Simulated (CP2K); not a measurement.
Convergence study of the cutoff of the density grid for ZnS (R3m, 2 atoms in the cell)

```
CELL_PARAMETERS angstrom
      3.84457     0.00000     0.00000
      1.92229     3.32950     0.00000
      1.92229     1.10983     3.13908
ATOMIC_POSITIONS crystal
  Zn 0.00531 0.00531 0.00531
  S  0.25000 0.25000 0.25000
```

Level of theory: PBE, GPW, DZVP-MOLOPT-SR-GTH basis, GTH-PBE potentials (GTH_POTENTIALS) (CP2K).

Base settings: CUTOFF = 600 Ry; REL_CUTOFF = 50 Ry; SMEAR/METHOD = FERMI_DIRAC; ELECTRONIC_TEMPERATURE = 232.09 K; KPOINTS/SCHEME = MONKHORST-PACK 3 3 3; XC_FUNCTIONAL = PBE; Zn/BASIS_SET = DZVP-MOLOPT-SR-GTH-q12; Zn/POTENTIAL = GTH-PBE-q12; S/BASIS_SET = DZVP-MOLOPT-SR-GTH-q6; S/POTENTIAL = GTH-PBE-q6.

The mesh stays at the base's, so the ladder's end is converged at best in this setting alone.

Only quantities that move along the ladder and can be compared are tabulated; the gap is left out on so coarse a mesh.

The starting cell has typed, rounded lattice constants, without a prior relaxation at this level. Its lattice was rescaled by up to half a per cent. One atom was moved a little off its site on purpose. Values carry the incompleteness of an atom-centred basis.

| CUTOFF | free energy less the last step's (meV/atom) | pressure (GPa) | largest difference of a force vector from the last step's (eV/Å) |
|---|---|---|---|
| 300 Ry | -21.70 | 2.95 | 0.071 |
| 360 Ry | -21.69 | 2.95 | 0.071 |
| 420 Ry | -0.32 | 1.93 | 0.021 |
| 540 Ry | -0.06 | 1.82 | 0.014 |
| 660 Ry | -0.02 | 1.83 | 0.009 |
| 720 Ry | -0.02 | 1.83 | 0.004 |
| 810 Ry | -0.01 | 1.83 | 0.004 |
| 900 Ry | -0.01 | 1.83 | 0.004 |
| 1050 Ry | -0.01 | 1.83 | 0.003 |
| 1200 Ry | 0.01 | 1.83 | 0.001 |
| 1440 Ry | 0.00 | 1.83 | 0.000 |

Coarsest CUTOFF that holds the forces within 0.02 eV/Å of the last step, with all finer ones: 540 Ry; the step before is off by 0.021 eV/Å.

Coarsest CUTOFF that holds the free energy within 0.5 meV/atom of the last step, with all finer ones: 420 Ry; the step before is off by 22 meV/atom.

Coarsest CUTOFF that holds the pressure within 0.2 GPa of the last step, with all finer ones: 420 Ry; the step before is off by 1.1 GPa.

Two neighbours can agree and both be off: 300 Ry and 360 Ry differ by 0.00 meV/atom in the free energy, yet lie about 22 meV/atom from the last step.

Left out of this page: 3 runs of the series unsound by tests on forces, stress, charge or solver warnings; 2 runs of the series outside the window shown, repeating another row's setting, or not comparable.
